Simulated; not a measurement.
Cost and result by functional for the adsorption energy of OH on monolayer 1H WS2, one in a 3x3 cell, started at the site 'top S', in the program (plane waves, PAW). Single points on the PBE structure, on one kind of machine; costs are rough ratios of the slab run's core time (references not counted) to the cheapest single point. r2SCAN's cost holds its higher cutoff (500 against 420 eV). Differences are taken against r2SCAN for comparison alone: no measured value is at hand, so the table doesn't rank accuracy. The points keep PBE's geometry, so each functional's own relaxation of the atoms is left out.

Set-up: 29 atoms; mesh 2x2x1; 0.01 eV smearing; dipole correction on; 1 atoms held, the rest relaxed; no symmetry held; spin-polarised, ending with about 1.0 μB a cell; orders that need a larger cell were not tried, no spin-orbit, no U, no dispersion correction. At the end it is bonded to S. In PBE it is, or lies within 0.03 eV of, the lowest of the starts that converged. These notes are the PBE run's. r2SCAN: The program's check for a lower electronic state was not made. Adsorption energies are against H2O(g) − ½ H2(g). A negative adsorption energy means that the adsorbate is more stable on the surface than in its reference.

```
functional                     relative cost  adsorption energy (eV)  less r2SCAN (eV)
-----------------------------  -------------  ----------------------  ----------------
RPBE                                       1                    2.67              0.04
r2SCAN                                     2                    2.62              0.00
PBE (the relaxed run's value)              –                    2.59             -0.04
```

The values span 0.08 eV, while the single points' costs differ by a factor of roughly 2. Differences are of unrounded values.

The program is a first-principles code.
